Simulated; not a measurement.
**zincblende ZnS (F-43m) under uniaxial stress along [001]: levels of theory**

```yaml
crystal:
  lattice:
    - [0.00000, 2.67815, 2.67815]
    - [2.67815, 0.00000, 2.67815]
    - [2.67815, 2.67815, 0.00000]
  atoms:
    - { symbol: Zn, position: [0.00000, 0.00000, 0.00000] }
    - { symbol: S, position: [0.25000, 0.25000, 0.25000] }
```

One set of cells (cell and atoms relaxed with PBEsol, then loaded; compression positive), bands by the program at 3 levels. SOC is spin-orbit coupling.

```
Level       gap at -1.00 GPa (eV)  gap unloaded (eV)  gap at 1.00 GPa (eV)
----------  ---------------------  -----------------  --------------------
PBEsol+SOC                  2.020              2.067                 2.041
PBE+SOC                     2.159              2.206                 2.180
r2SCAN+SOC                  2.720              2.770                 2.744
```

Q: Compare the spread of the gaps with that of the shifts.

A: Changes against zero load: PBEsol+SOC -0.047 and -0.026 eV; PBE+SOC -0.047 and -0.026 eV; r2SCAN+SOC -0.050 and -0.026 eV. The unloaded gaps spread over 0.703 eV and the shifts over 0.003 eV, so the levels agree better on the shift. Adding the shifts of PBEsol+SOC to the unloaded gap of r2SCAN+SOC gives 2.723 and 2.744 eV, against 2.720 and 2.744 eV computed.

 Gaps are resolved to about 0.01 eV; the mean electron masses of the levels agree within half at each load. Every relaxation keeps the zincblende phase, so a transition, a distortion that breaks the symmetry or fracture can't show.
